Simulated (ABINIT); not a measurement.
Input and output of a self-consistent single point for TlBr (P4mm, 2 atoms in the cell) (ABINIT).

Level of theory: PBEsol, norm-conserving pseudopotentials (PseudoDojo nc-sr-04 PBEsol standard) (plane waves; ABINIT).

```
TlBr
1.0
    4.00197     0.00000     0.00000
    0.00000     4.00197     0.00000
    0.00000     0.00000     4.00197
Tl Br
1 1
Direct
  0.00000   0.00000   0.01249
  0.50000   0.50000   0.50000
```

Reference input (self-consistent single point, DFT, PBEsol, plane waves, norm-conserving pseudopotentials (PseudoDojo nc-sr-04 PBEsol standard)): pseudos = [Tl.upf, Br.upf]; ecut = 31 Ha; occopt = 3; tsmear = 0.01 eV; ngkpt = 3 3 3; nshiftk = 1; shiftk = 0 0 0; potentials = PseudoDojo nc-sr-04 PBEsol standard; nband = 15; kptopt = 1; nstep = 100; tolvrs = 1e-10. This run's input differs from it in these lines:

```diff
@@ -18,3 +18,3 @@
 tsmear 0.01 eV
-nband 15
+nband 10
 kptopt 1
```

The program printed (abridged):

```
 wfconv:    10 bands initialized randomly with npw=  3567, for ikpt=     2
 wfconv:    10 bands initialized randomly with npw=  3564, for ikpt=     3
 wfconv:    10 bands initialized randomly with npw=  3567, for ikpt=     4
 wfconv:    10 bands initialized randomly with npw=  3564, for ikpt=     5
 wfconv:    10 bands initialized randomly with npw=  3554, for ikpt=     6
_setup2: Arith. and geom. avg. npw (full set) are    3562.111    3562.107
 initro: for itypat=  1, take pseudo charge density from pp file
 initro: for itypat=  2, take pseudo charge density from pp file

 getcut: wavevector=  0.0000  0.0000  0.0000  ngfft=  40  40  40
         ecut(hartree)=     31.000   => boxcut(ratio)=   2.11029

 1/G**2 cut-off applied in the following step : cutoff-mode = CRYSTAL

 1/G**2 cut-off applied in the following step : cutoff-mode = CRYSTAL

 1/G**2 cut-off applied in the following step : cutoff-mode = CRYSTAL

 ITER STEP NUMBER     1
 Max number of non-self-consistent loops: 2

 newocc:
  The calling routine gives nelect=   0.20000000D+02
  The lowest bound is  -0.47198250D+00, with nelect=  0.00000000D+00
  The highest bound is   0.22390288D+00, with nelect=  0.20000000D+02

--- !BUG
src_file: m_occ.F90
src_line: 643
mpi_rank: 0
message: |

     newocc:
      The calling routine gives nelect=   0.20000000D+02
      The lowest bound is  -0.47198250D+00, with nelect=  0.00000000D+00
      The highest bound is   0.22390288D+00, with nelect=  0.20000000D+02
...

  Action: contact ABINIT group (please attach the output of `abinit -b`)

 abinit_abort: decision taken to exit. Check above messages for more info
Abort(13) on node 0 (rank 0 in comm 0): application called MPI_Abort(MPI_COMM_WORLD, 13) - process 0

--- !BUG
src_file: m_occ.F90
src_line: 643
mpi_rank: 0
message: |

     newocc:
      The calling routine gives nelect=   0.20000000D+02
      The lowest bound is  -0.47198250D+00, with nelect=  0.00000000D+00
      The highest bound is   0.22390288D+00, with nelect=  0.20000000D+02
...

  Action: contact ABINIT group (please attach the output of `abinit -b`)
```

The program stopped within the first SCF iteration, while setting the occupations: 10 bands hold exactly the 20 electrons, which leaves no empty band for the smearing (occopt = 3).

The starting cell has typed, rounded lattice constants, without a prior relaxation at this level. Its lattice was rescaled by up to half a per cent. One atom was moved a little off its site on purpose.
